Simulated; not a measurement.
Consider this model of liquid or glassy (it is in mid-quench) Hf$_{36}$O$_{70}$. The frame is taken from the quench, at a set temperature of 1485 K (mean kinetic temperature of the ramp that ends there 1540 K), run with the CHGNet potential and a short-range wall. O atoms were pushed apart under 1.9 Å during the dynamics, to hinder bonds among them. The volume is set by the preparation, not predicted. It is a model cell: composition and starting density were chosen by hand, and all elements were melted together. Formal charges leave 4 electrons over. Levels lie close to the Fermi energy in this frame, and no moments were tried. The stretch lasted under a few ps.

```xyz
106
Lattice="11.4249 0.0000 0.0000 0.0000 11.4249 0.0000 0.0000 0.0000 11.4249" Properties=species:S:1:pos:R:3 pbc="T T T"
Hf     0.4088     7.8575     9.9668
Hf     2.8756     1.6194     6.2152
Hf     5.6077     6.1495     0.5439
Hf    10.7253     6.2023     1.2484
Hf     2.9349    10.4065     7.6632
Hf     9.7534     1.4163     8.5580
Hf     3.2833     0.9895     1.6941
Hf     6.8401     9.8340     5.2669
Hf     9.1211     1.0251     2.3093
Hf     0.7157     2.6388     3.5908
Hf     8.7876     6.4055     5.8425
Hf     5.6717     7.1494     3.7295
Hf     8.9023     9.8560    11.2139
Hf     3.5818     7.2457     6.0720
Hf     6.3985     1.5535     7.0265
Hf     0.1388     7.6382     6.1154
Hf     6.3524     2.3916     1.2812
Hf     6.5611     0.5729     9.7178
Hf     7.6679     4.1263     9.4151
Hf     1.5056     0.3738    10.2169
Hf    10.4717    11.1207     4.9020
Hf     4.0277     3.9255     7.8127
Hf    10.7711     2.7825    11.3715
Hf     7.0452     7.1766     8.8986
Hf     3.7823     8.1601     9.3506
Hf     1.8956    10.3115     4.4270
Hf     9.3237     2.8941     5.5626
Hf     7.6421     4.6934     2.7780
Hf     4.1575     4.1731     4.5475
Hf     6.2866    10.3510     1.5778
Hf     8.9482     8.3531     3.2183
Hf     2.8005     3.5122    11.3567
Hf     0.4626     4.3824     6.6525
Hf     2.7271     6.3482     2.2645
Hf     9.2885     9.7585     7.8283
Hf     0.8559     9.5676     1.4929
O      9.2617     4.8265     1.6445
O      7.7880     1.8234     8.3627
O      3.5911     4.8077     1.1881
O      4.4335    10.0100     9.0613
O      1.5897     9.8064     9.5447
O      8.9809    10.5752     3.6982
O     11.0395     7.9911     8.2141
O      2.4197     3.3112     4.5293
O      9.6181    11.0806     9.6597
O      3.4246     3.9630     9.5952
O     10.0323     0.4378     6.8658
O      7.0022     2.4508    10.7333
O      8.8561     9.8783     5.9675
O      5.9482     3.6095     7.8675
O     11.0424     9.2993    11.4107
O      8.3620     8.5494     9.6285
O     10.6197     5.9286     7.0151
O      6.3239     0.0387     5.7481
O      2.1469     0.7501     8.0011
O      1.4166    11.2550     0.6704
O      0.8235     4.1256     0.0654
O      4.5548     7.2705     1.9410
O      0.0661     9.6386     5.9640
O      8.1781     7.9621     7.1333
O      8.0363     5.4427     7.9440
O      2.9063    10.7695     2.8179
O      1.5892     6.2543     5.7603
O     10.1038     7.3319     4.8046
O      0.1869    10.4156     3.4218
O      4.9824     1.0948     8.4520
O      7.2397     0.4821     2.0254
O     10.8660     8.1300     2.2906
O      2.1497     3.3219     7.3034
O      2.8051     1.5739    11.0679
O      0.8618     5.3952     2.3436
O      9.9838     1.5591     4.3943
O      3.2048    11.0320     5.9190
O      2.1030     2.6809     2.1170
O      5.3740     8.5471     5.6774
O      7.5072     2.6950     5.8475
O      7.6250     7.3705     4.5149
O      5.0693     6.9626     8.4470
O     11.2907     3.9578     4.7438
O      6.5760     4.3725     1.1719
O     10.5310     3.0526     7.3305
O      4.6072     2.6651     5.9684
O      6.9725    10.3064    11.0914
O      1.2062     0.9039     4.8476
O      8.0772     2.5562     2.3474
O      4.0940     5.2008     6.3710
O      2.4273     8.4856     7.3584
O      6.3029     9.2004     3.4043
O      6.9935     5.6760    10.3914
O      5.8411     5.1198     3.7861
O      8.0715     9.1616     1.8093
O      2.1151     7.0368     9.9325
O      9.3307     0.4963     0.4702
O      8.8241     4.7367     4.5085
O     11.3297     1.5994     9.7635
O      2.4901     8.5036     4.8843
O      9.4259     3.4620     9.9260
O      5.1348     0.2902     0.4470
O      7.2557    10.9726     8.1426
O      3.5546     5.9575     4.0030
O      2.0999     8.0834     1.4309
O      5.2084     7.7399    10.9439
O     10.8719     2.1608     1.8092
O      4.7282     2.3543     2.5794
O     10.7673     6.3895    10.7795
O      6.9327     6.4531     2.1891
```

The numbers are results of PBE, scalar-relativistic without spin-orbit coupling (plane waves to 420 eV, PAW), not measurements. Sampling: the zone centre alone; Fermi-Dirac width 0.1 eV; no spin polarisation. One k-point is coarse where levels lie close to the Fermi energy, as here: forces can move by some tenths of an eV/Å on a denser mesh.

### Question
What static pressure (without the ions' kinetic part) does the frame have on this sampling and cutoff?

### Answer
3.38 GPa

### Question
Give the DFT forces beside those of the CHGNet potential, and the mean absolute difference of the components.

### Answer

```json
[
 {"atom": "Hf1", "Fx": "-0.50", "Fy": "1.41", "Fz": "-0.24", "Fx CHGNet": "-0.25", "Fy CHGNet": "1.44", "Fz CHGNet": "-0.46"},
 {"atom": "Hf2", "Fx": "-2.49", "Fy": "1.06", "Fz": "-0.74", "Fx CHGNet": "-1.84", "Fy CHGNet": "0.91", "Fz CHGNet": "-0.31"},
 {"atom": "Hf3", "Fx": "-0.20", "Fy": "-0.58", "Fz": "2.15", "Fx CHGNet": "-0.47", "Fy CHGNet": "-0.10", "Fz CHGNet": "1.28"},
 {"atom": "Hf4", "Fx": "0.03", "Fy": "-1.47", "Fz": "3.38", "Fx CHGNet": "1.15", "Fy CHGNet": "-1.85", "Fz CHGNet": "2.25"},
 {"atom": "Hf5", "Fx": "0.63", "Fy": "-1.84", "Fz": "5.02", "Fx CHGNet": "0.60", "Fy CHGNet": "-1.72", "Fz CHGNet": "4.91"},
 {"atom": "Hf6", "Fx": "0.11", "Fy": "0.67", "Fz": "-0.29", "Fx CHGNet": "-0.70", "Fy CHGNet": "0.35", "Fz CHGNet": "-0.25"},
 {"atom": "Hf7", "Fx": "0.57", "Fy": "0.96", "Fz": "-0.58", "Fx CHGNet": "0.26", "Fy CHGNet": "0.69", "Fz CHGNet": "0.01"},
 {"atom": "Hf8", "Fx": "1.90", "Fy": "-4.32", "Fz": "-0.11", "Fx CHGNet": "2.44", "Fy CHGNet": "-3.37", "Fz CHGNet": "0.30"},
 {"atom": "Hf9", "Fx": "2.86", "Fy": "-2.75", "Fz": "1.30", "Fx CHGNet": "2.50", "Fy CHGNet": "-2.40", "Fz CHGNet": "0.65"},
 {"atom": "Hf10", "Fx": "0.78", "Fy": "-0.64", "Fz": "-1.67", "Fx CHGNet": "1.17", "Fy CHGNet": "-0.50", "Fz CHGNet": "-1.68"},
 {"atom": "Hf11", "Fx": "-1.34", "Fy": "-2.21", "Fz": "3.06", "Fx CHGNet": "-1.09", "Fy CHGNet": "-1.99", "Fz CHGNet": "3.88"},
 {"atom": "Hf12", "Fx": "-0.60", "Fy": "1.26", "Fz": "-0.75", "Fx CHGNet": "-0.08", "Fy CHGNet": "0.91", "Fz CHGNet": "-1.42"},
 {"atom": "Hf13", "Fx": "1.47", "Fy": "0.41", "Fz": "-0.61", "Fx CHGNet": "1.38", "Fy CHGNet": "0.69", "Fz CHGNet": "-1.22"},
 {"atom": "Hf14", "Fx": "-1.21", "Fy": "0.03", "Fz": "-0.32", "Fx CHGNet": "-2.10", "Fy CHGNet": "0.61", "Fz CHGNet": "-0.11"},
 {"atom": "Hf15", "Fx": "-2.17", "Fy": "0.65", "Fz": "-1.37", "Fx CHGNet": "-2.03", "Fy CHGNet": "0.84", "Fz CHGNet": "-0.72"},
 {"atom": "Hf16", "Fx": "2.85", "Fy": "-0.86", "Fz": "2.07", "Fx CHGNet": "2.33", "Fy CHGNet": "-0.91", "Fz CHGNet": "2.43"},
 {"atom": "Hf17", "Fx": "-1.61", "Fy": "-2.04", "Fz": "-0.96", "Fx CHGNet": "-0.60", "Fy CHGNet": "-1.32", "Fz CHGNet": "-0.62"},
 {"atom": "Hf18", "Fx": "-2.12", "Fy": "-1.08", "Fz": "0.73", "Fx CHGNet": "-1.75", "Fy CHGNet": "-1.06", "Fz CHGNet": "-0.19"},
 {"atom": "Hf19", "Fx": "-1.35", "Fy": "-2.26", "Fz": "-1.93", "Fx CHGNet": "-1.37", "Fy CHGNet": "-2.10", "Fz CHGNet": "-2.32"},
 {"atom": "Hf20", "Fx": "-0.71", "Fy": "-1.37", "Fz": "-2.23", "Fx CHGNet": "-0.51", "Fy CHGNet": "-1.95", "Fz CHGNet": "-2.18"},
 {"atom": "Hf21", "Fx": "-1.69", "Fy": "-2.23", "Fz": "3.10", "Fx CHGNet": "-1.23", "Fy CHGNet": "-2.19", "Fz CHGNet": "3.02"},
 {"atom": "Hf22", "Fx": "2.47", "Fy": "-0.53", "Fz": "0.59", "Fx CHGNet": "2.74", "Fy CHGNet": "-0.75", "Fz CHGNet": "0.49"},
 {"atom": "Hf23", "Fx": "0.28", "Fy": "1.91", "Fz": "-0.40", "Fx CHGNet": "0.02", "Fy CHGNet": "1.91", "Fz CHGNet": "-0.35"},
 {"atom": "Hf24", "Fx": "1.64", "Fy": "-0.53", "Fz": "-1.34", "Fx CHGNet": "1.66", "Fy CHGNet": "-0.51", "Fz CHGNet": "-1.41"},
 {"atom": "Hf25", "Fx": "-0.21", "Fy": "-1.54", "Fz": "2.67", "Fx CHGNet": "0.11", "Fy CHGNet": "-0.96", "Fz CHGNet": "2.19"},
 {"atom": "Hf26", "Fx": "1.80", "Fy": "-0.75", "Fz": "1.24", "Fx CHGNet": "1.15", "Fy CHGNet": "-0.83", "Fz CHGNet": "1.11"},
 {"atom": "Hf27", "Fx": "0.88", "Fy": "3.80", "Fz": "0.77", "Fx CHGNet": "0.25", "Fy CHGNet": "3.45", "Fz CHGNet": "1.04"},
 {"atom": "Hf28", "Fx": "2.85", "Fy": "0.45", "Fz": "1.38", "Fx CHGNet": "2.28", "Fy CHGNet": "-0.37", "Fz CHGNet": "1.14"},
 {"atom": "Hf29", "Fx": "1.99", "Fy": "-1.12", "Fz": "-0.12", "Fx CHGNet": "1.29", "Fy CHGNet": "-1.55", "Fz CHGNet": "0.15"},
 {"atom": "Hf30", "Fx": "-1.02", "Fy": "-1.22", "Fz": "-0.37", "Fx CHGNet": "-0.71", "Fy CHGNet": "-1.03", "Fz CHGNet": "-0.79"},
 {"atom": "Hf31", "Fx": "1.96", "Fy": "-0.73", "Fz": "1.13", "Fx CHGNet": "2.27", "Fy CHGNet": "0.56", "Fz CHGNet": "1.64"},
 {"atom": "Hf32", "Fx": "-2.57", "Fy": "2.25", "Fz": "0.51", "Fx CHGNet": "-2.50", "Fy CHGNet": "2.28", "Fz CHGNet": "1.13"},
 {"atom": "Hf33", "Fx": "0.80", "Fy": "1.48", "Fz": "-1.39", "Fx CHGNet": "0.42", "Fy CHGNet": "1.80", "Fz CHGNet": "-1.05"},
 {"atom": "Hf34", "Fx": "-2.40", "Fy": "-0.58", "Fz": "-1.23", "Fx CHGNet": "-2.20", "Fy CHGNet": "-0.38", "Fz CHGNet": "-1.70"},
 {"atom": "Hf35", "Fx": "-1.61", "Fy": "-1.33", "Fz": "1.41", "Fx CHGNet": "-1.55", "Fy CHGNet": "-1.19", "Fz CHGNet": "1.60"},
 {"atom": "Hf36", "Fx": "-0.95", "Fy": "-1.80", "Fz": "2.03", "Fx CHGNet": "-0.62", "Fy CHGNet": "-1.44", "Fz CHGNet": "1.43"},
 {"atom": "O37", "Fx": "2.22", "Fy": "1.21", "Fz": "-1.22", "Fx CHGNet": "2.07", "Fy CHGNet": "1.74", "Fz CHGNet": "-0.88"},
 {"atom": "O38", "Fx": "1.57", "Fy": "1.49", "Fz": "2.33", "Fx CHGNet": "1.82", "Fy CHGNet": "1.25", "Fz CHGNet": "2.12"},
 {"atom": "O39", "Fx": "1.47", "Fy": "2.39", "Fz": "-0.14", "Fx CHGNet": "1.37", "Fy CHGNet": "1.97", "Fz CHGNet": "-0.46"},
 {"atom": "O40", "Fx": "-1.26", "Fy": "-0.65", "Fz": "-1.20", "Fx CHGNet": "-1.32", "Fy CHGNet": "-0.90", "Fz CHGNet": "-1.00"},
 {"atom": "O41", "Fx": "0.74", "Fy": "1.44", "Fz": "0.01", "Fx CHGNet": "0.58", "Fy CHGNet": "1.80", "Fz CHGNet": "0.13"},
 {"atom": "O42", "Fx": "0.11", "Fy": "0.26", "Fz": "-1.40", "Fx CHGNet": "-0.24", "Fy CHGNet": "-0.25", "Fz CHGNet": "-1.17"},
 {"atom": "O43", "Fx": "-0.89", "Fy": "2.01", "Fz": "-1.53", "Fx CHGNet": "-0.72", "Fy CHGNet": "2.06", "Fz CHGNet": "-1.15"},
 {"atom": "O44", "Fx": "-0.43", "Fy": "-1.19", "Fz": "1.01", "Fx CHGNet": "-0.04", "Fy CHGNet": "-0.88", "Fz CHGNet": "1.22"},
 {"atom": "O45", "Fx": "-0.47", "Fy": "-1.30", "Fz": "-2.25", "Fx CHGNet": "-0.64", "Fy CHGNet": "-1.35", "Fz CHGNet": "-2.40"},
 {"atom": "O46", "Fx": "-0.17", "Fy": "0.93", "Fz": "2.22", "Fx CHGNet": "-0.29", "Fy CHGNet": "0.67", "Fz CHGNet": "2.27"},
 {"atom": "O47", "Fx": "-0.01", "Fy": "0.00", "Fz": "1.17", "Fx CHGNet": "0.14", "Fy CHGNet": "-0.01", "Fz CHGNet": "0.87"},
 {"atom": "O48", "Fx": "-1.11", "Fy": "-1.19", "Fz": "0.08", "Fx CHGNet": "-1.15", "Fy CHGNet": "-1.13", "Fz CHGNet": "0.29"},
 {"atom": "O49", "Fx": "-0.23", "Fy": "0.74", "Fz": "-1.52", "Fx CHGNet": "-0.47", "Fy CHGNet": "0.67", "Fz CHGNet": "-1.83"},
 {"atom": "O50", "Fx": "1.32", "Fy": "0.11", "Fz": "1.86", "Fx CHGNet": "0.87", "Fy CHGNet": "-0.01", "Fz CHGNet": "2.04"},
 {"atom": "O51", "Fx": "-0.95", "Fy": "-0.48", "Fz": "-1.17", "Fx CHGNet": "-1.00", "Fy CHGNet": "-0.41", "Fz CHGNet": "-0.69"},
 {"atom": "O52", "Fx": "0.63", "Fy": "0.81", "Fz": "0.66", "Fx CHGNet": "0.48", "Fy CHGNet": "0.63", "Fz CHGNet": "0.70"},
 {"atom": "O53", "Fx": "-0.14", "Fy": "-0.65", "Fz": "-1.55", "Fx CHGNet": "0.14", "Fy CHGNet": "-1.07", "Fz CHGNet": "-1.89"},
 {"atom": "O54", "Fx": "-1.82", "Fy": "3.37", "Fz": "-0.53", "Fx CHGNet": "-1.60", "Fy CHGNet": "2.89", "Fz CHGNet": "-0.59"},
 {"atom": "O55", "Fx": "-0.53", "Fy": "0.54", "Fz": "0.51", "Fx CHGNet": "-0.55", "Fy CHGNet": "0.46", "Fz CHGNet": "0.46"},
 {"atom": "O56", "Fx": "0.56", "Fy": "1.09", "Fz": "0.34", "Fx CHGNet": "0.46", "Fy CHGNet": "0.95", "Fz CHGNet": "0.17"},
 {"atom": "O57", "Fx": "-0.32", "Fy": "-1.89", "Fz": "-1.18", "Fx CHGNet": "-0.36", "Fy CHGNet": "-1.96", "Fz CHGNet": "-1.36"},
 {"atom": "O58", "Fx": "0.74", "Fy": "-0.01", "Fz": "1.03", "Fx CHGNet": "0.84", "Fy CHGNet": "-0.30", "Fz CHGNet": "1.76"},
 {"atom": "O59", "Fx": "0.96", "Fy": "1.09", "Fz": "-0.34", "Fx CHGNet": "0.88", "Fy CHGNet": "0.98", "Fz CHGNet": "-0.49"},
 {"atom": "O60", "Fx": "-0.86", "Fy": "-0.67", "Fz": "1.27", "Fx CHGNet": "-0.76", "Fy CHGNet": "-0.80", "Fz CHGNet": "1.16"},
 {"atom": "O61", "Fx": "-0.64", "Fy": "1.13", "Fz": "0.07", "Fx CHGNet": "-0.68", "Fy CHGNet": "1.17", "Fz CHGNet": "0.43"},
 {"atom": "O62", "Fx": "0.59", "Fy": "0.48", "Fz": "-0.54", "Fx CHGNet": "0.46", "Fy CHGNet": "0.72", "Fz CHGNet": "-0.62"},
 {"atom": "O63", "Fx": "-0.73", "Fy": "-0.43", "Fz": "1.66", "Fx CHGNet": "-0.28", "Fy CHGNet": "-0.18", "Fz CHGNet": "1.63"},
 {"atom": "O64", "Fx": "1.27", "Fy": "1.04", "Fz": "-0.56", "Fx CHGNet": "1.23", "Fy CHGNet": "0.96", "Fz CHGNet": "-0.95"},
 {"atom": "O65", "Fx": "0.33", "Fy": "-0.40", "Fz": "-2.48", "Fx CHGNet": "0.48", "Fy CHGNet": "-0.33", "Fz CHGNet": "-2.13"},
 {"atom": "O66", "Fx": "1.03", "Fy": "0.30", "Fz": "0.58", "Fx CHGNet": "0.89", "Fy CHGNet": "0.32", "Fz CHGNet": "0.57"},
 {"atom": "O67", "Fx": "-1.96", "Fy": "-0.53", "Fz": "0.35", "Fx CHGNet": "-1.86", "Fy CHGNet": "-0.35", "Fz CHGNet": "0.49"},
 {"atom": "O68", "Fx": "-1.31", "Fy": "-0.67", "Fz": "0.00", "Fx CHGNet": "-2.32", "Fy CHGNet": "-1.29", "Fz CHGNet": "-0.03"},
 {"atom": "O69", "Fx": "-1.14", "Fy": "-0.46", "Fz": "-0.98", "Fx CHGNet": "-1.16", "Fy CHGNet": "-0.59", "Fz CHGNet": "-1.28"},
 {"atom": "O70", "Fx": "1.03", "Fy": "-0.60", "Fz": "0.13", "Fx CHGNet": "0.86", "Fy CHGNet": "-0.38", "Fz CHGNet": "0.10"},
 {"atom": "O71", "Fx": "0.42", "Fy": "1.57", "Fz": "-0.45", "Fx CHGNet": "-0.05", "Fy CHGNet": "1.73", "Fz CHGNet": "-0.61"},
 {"atom": "O72", "Fx": "0.69", "Fy": "-0.05", "Fz": "-2.74", "Fx CHGNet": "0.57", "Fy CHGNet": "-0.03", "Fz CHGNet": "-2.54"},
 {"atom": "O73", "Fx": "1.12", "Fy": "1.15", "Fz": "-2.82", "Fx CHGNet": "1.03", "Fy CHGNet": "1.24", "Fz CHGNet": "-2.77"},
 {"atom": "O74", "Fx": "0.62", "Fy": "-2.39", "Fz": "-1.00", "Fx CHGNet": "0.39", "Fy CHGNet": "-2.43", "Fz CHGNet": "-1.15"},
 {"atom": "O75", "Fx": "-1.64", "Fy": "-2.01", "Fz": "0.58", "Fx CHGNet": "-2.01", "Fy CHGNet": "-2.56", "Fz CHGNet": "0.20"},
 {"atom": "O76", "Fx": "-0.34", "Fy": "-0.16", "Fz": "-0.86", "Fx CHGNet": "0.27", "Fy CHGNet": "-0.19", "Fz CHGNet": "-0.96"},
 {"atom": "O77", "Fx": "-0.24", "Fy": "-0.05", "Fz": "-0.25", "Fx CHGNet": "-0.45", "Fy CHGNet": "0.30", "Fz CHGNet": "-0.79"},
 {"atom": "O78", "Fx": "0.04", "Fy": "0.40", "Fz": "-1.54", "Fx CHGNet": "-0.07", "Fy CHGNet": "0.49", "Fz CHGNet": "-1.34"},
 {"atom": "O79", "Fx": "-0.44", "Fy": "-0.01", "Fz": "2.08", "Fx CHGNet": "-0.51", "Fy CHGNet": "-0.28", "Fz CHGNet": "1.74"},
 {"atom": "O80", "Fx": "-1.98", "Fy": "-2.24", "Fz": "-1.53", "Fx CHGNet": "-1.97", "Fy CHGNet": "-2.41", "Fz CHGNet": "-1.33"},
 {"atom": "O81", "Fx": "-0.85", "Fy": "-0.28", "Fz": "-0.84", "Fx CHGNet": "-0.48", "Fy CHGNet": "-0.17", "Fz CHGNet": "-0.96"},
 {"atom": "O82", "Fx": "-0.70", "Fy": "-1.45", "Fz": "0.14", "Fx CHGNet": "-0.93", "Fy CHGNet": "-1.45", "Fz CHGNet": "-0.19"},
 {"atom": "O83", "Fx": "0.28", "Fy": "0.57", "Fz": "-0.56", "Fx CHGNet": "0.38", "Fy CHGNet": "0.49", "Fz CHGNet": "-0.30"},
 {"atom": "O84", "Fx": "-0.06", "Fy": "1.26", "Fz": "0.24", "Fx CHGNet": "-0.11", "Fy CHGNet": "1.09", "Fz CHGNet": "0.34"},
 {"atom": "O85", "Fx": "-1.71", "Fy": "4.54", "Fz": "0.99", "Fx CHGNet": "-1.56", "Fy CHGNet": "3.85", "Fz CHGNet": "0.92"},
 {"atom": "O86", "Fx": "-0.04", "Fy": "2.15", "Fz": "-1.50", "Fx CHGNet": "-0.05", "Fy CHGNet": "2.42", "Fz CHGNet": "-1.79"},
 {"atom": "O87", "Fx": "1.79", "Fy": "-0.97", "Fz": "0.85", "Fx CHGNet": "1.88", "Fy CHGNet": "-1.54", "Fz CHGNet": "0.57"},
 {"atom": "O88", "Fx": "-0.99", "Fy": "1.37", "Fz": "-1.17", "Fx CHGNet": "-1.08", "Fy CHGNet": "0.95", "Fz CHGNet": "-0.99"},
 {"atom": "O89", "Fx": "-0.38", "Fy": "1.45", "Fz": "0.09", "Fx CHGNet": "-0.29", "Fy CHGNet": "1.46", "Fz CHGNet": "0.09"},
 {"atom": "O90", "Fx": "0.24", "Fy": "-1.74", "Fz": "1.57", "Fx CHGNet": "-0.06", "Fy CHGNet": "-1.37", "Fz CHGNet": "1.65"},
 {"atom": "O91", "Fx": "-0.40", "Fy": "1.69", "Fz": "-5.63", "Fx CHGNet": "-0.34", "Fy CHGNet": "0.95", "Fz CHGNet": "-4.84"},
 {"atom": "O92", "Fx": "1.96", "Fy": "0.08", "Fz": "-0.33", "Fx CHGNet": "1.74", "Fy CHGNet": "0.31", "Fz CHGNet": "-0.27"},
 {"atom": "O93", "Fx": "0.30", "Fy": "-0.94", "Fz": "-0.18", "Fx CHGNet": "0.30", "Fy CHGNet": "-0.73", "Fz CHGNet": "0.37"},
 {"atom": "O94", "Fx": "-0.50", "Fy": "-0.59", "Fz": "1.87", "Fx CHGNet": "-0.54", "Fy CHGNet": "-0.37", "Fz CHGNet": "1.53"},
 {"atom": "O95", "Fx": "1.94", "Fy": "-0.13", "Fz": "1.45", "Fx CHGNet": "2.13", "Fy CHGNet": "0.00", "Fz CHGNet": "1.54"},
 {"atom": "O96", "Fx": "-0.12", "Fy": "-0.11", "Fz": "-1.31", "Fx CHGNet": "0.25", "Fy CHGNet": "-0.17", "Fz CHGNet": "-1.18"},
 {"atom": "O97", "Fx": "1.06", "Fy": "-0.92", "Fz": "0.58", "Fx CHGNet": "1.09", "Fy CHGNet": "-0.81", "Fz CHGNet": "0.83"},
 {"atom": "O98", "Fx": "-1.22", "Fy": "1.10", "Fz": "1.68", "Fx CHGNet": "-1.20", "Fy CHGNet": "1.39", "Fz CHGNet": "1.65"},
 {"atom": "O99", "Fx": "0.97", "Fy": "-1.13", "Fz": "0.23", "Fx CHGNet": "1.11", "Fy CHGNet": "-0.88", "Fz CHGNet": "0.50"},
 {"atom": "O100", "Fx": "-0.39", "Fy": "2.26", "Fz": "0.73", "Fx CHGNet": "-0.05", "Fy CHGNet": "2.34", "Fz CHGNet": "0.94"},
 {"atom": "O101", "Fx": "-0.49", "Fy": "0.18", "Fz": "-0.26", "Fx CHGNet": "-0.51", "Fy CHGNet": "0.07", "Fz CHGNet": "0.14"},
 {"atom": "O102", "Fx": "-0.29", "Fy": "0.71", "Fz": "-2.01", "Fx CHGNet": "-0.16", "Fy CHGNet": "0.28", "Fz CHGNet": "-2.11"},
 {"atom": "O103", "Fx": "-0.02", "Fy": "-0.07", "Fz": "1.81", "Fx CHGNet": "-0.12", "Fy CHGNet": "0.01", "Fz CHGNet": "1.39"},
 {"atom": "O104", "Fx": "0.13", "Fy": "-0.85", "Fz": "-0.51", "Fx CHGNet": "0.31", "Fy CHGNet": "-0.82", "Fz CHGNet": "-0.79"},
 {"atom": "O105", "Fx": "0.00", "Fy": "0.71", "Fz": "-0.33", "Fx CHGNet": "-0.13", "Fy CHGNet": "0.48", "Fz CHGNet": "0.14"},
 {"atom": "O106", "Fx": "0.49", "Fy": "3.00", "Fz": "-1.67", "Fx CHGNet": "0.71", "Fy CHGNet": "3.36", "Fz CHGNet": "-1.00"}
]
```
(forces in eV/Å)
Mean absolute difference 0.263 eV/Å against an r.m.s. DFT component of 1.41 eV/Å.
